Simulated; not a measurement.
An input for fcc Ir, six planes-slab alone, frozen as in the stack:

Input:
```yaml
crystal:
  lattice:
    - [2.693855543, 0.0, 0.0]
    - [-1.346927771, 2.332947334, 0.0]
    - [0.0, 0.0, 35.354]
  atoms:
    - { symbol: Ir, position: [0.333333333, 0.666666667, 0.257490134] }
    - { symbol: Ir, position: [0.666666667, 0.333333333, 0.319595386] }
    - { symbol: Ir, position: [0.0, 0.0, 0.382274378] }
    - { symbol: Ir, position: [0.333333333, 0.666666667, 0.445445859] }
    - { symbol: Ir, position: [0.666666667, 0.333333333, 0.508368863] }
    - { symbol: Ir, position: [0.0, 0.0, 0.57172024] }
  symmetry: { detect: true }
basis:
  ecutwfc: 500
  ecutrho_ratio: 4
  xc_grid: 4
kpoints:
  mp_grid: { grid: [18, 18, 1] }
hamiltonian:
  xc: r2scan
  dispersion: none
  pseudopotentials: { kind: paw }
scf:
  n_extra_bands: 21
  occupations: { method: fermi_dirac, width: 0.05 }
  convergence: { dr2_threshold: 0.000000001 }
output:
  eigenvalues: true
efield:
  axis: 3
  dipole_correction: true
```

Calculation: r2SCAN (plane waves to 500 eV, PAW). Scalar-relativistic, without spin–orbit coupling. Its k-point mesh 18×18×1, Fermi–Dirac width 0.05 eV. A dipole correction is on.

Question: What does the end of the output print (band table and long remarks left out, numbers rounded to eight decimals)?

Answer: 
```
SCF converged after 16 iterations
an eigenvalue changed by more than its tolerance at an iteration that met the thresholds in force, so the SCF went on 2 times, its first undamped step at …
Free energy (F): -71690.364867 eV
Harris-Foulkes:  -71690.364867 eV  (|F-HF|=1.46e-10)
Internal energy: -71690.317437 eV  (E = F + TS)
E sigma→0 (E₀):  -71690.341152 eV
Entropy (-TS):   -0.047430 eV (-7.905 meV/atom)
Fermi energy:    6.318260 eV
Dipole field:    D = -0.000658 V/Å  (p = -0.000808 e·Å, saw-weighted, corrected)
Work function:   Φ+ = 5.5641 eV   Φ− = 5.5409 eV
Levels:          The Fermi level and band energies are counted from a zero that moves with the ramp; work functions are not
--- Per-component energies (eV) ---
  E_band       = -2549.469761
  E_kinetic    = 3737.608373
  E_local      = -352370.693083  (includes V_loc(G=0)·N_el)
  E_nonlocal   = 445.099883
  E_hartree    = 174475.246227
  E_xc         = -1530.061785
  E_vxc        = -1997.769102  (∫ρ·V_xc dr)
  E_paw        = -55498.472899  (= ΣΔE_a)
  E_vpaw       = -1438.561796  (= ΣTr[D̂ρ^β])
  E_aug_tail   = -0.000067  (compensation charges beyond the density's cutoff)
  E_vtau       = 124.352029  (kinetic-family band-sum trace: ∫τ·v_τ [+ j·A + Jᵃ·Aᵃ] dr)
  E_efield     = 0.000000  (sawtooth field / dipole correction)
  E_vefield    = -0.001082  (∫n·V_field dr)
  E_ewald      = 159052.857274
  E_core_change = -1.901361  (= ΣΔE_core)
  E_smearing   = -0.047430  (= −TS)
  E_closure    = 0.000000  (closes the sum)
  Σ components = -71690.364867   (vs F -71690.364867, Δ=0.00e0)
```

Cost: around 100 core-seconds (rough).
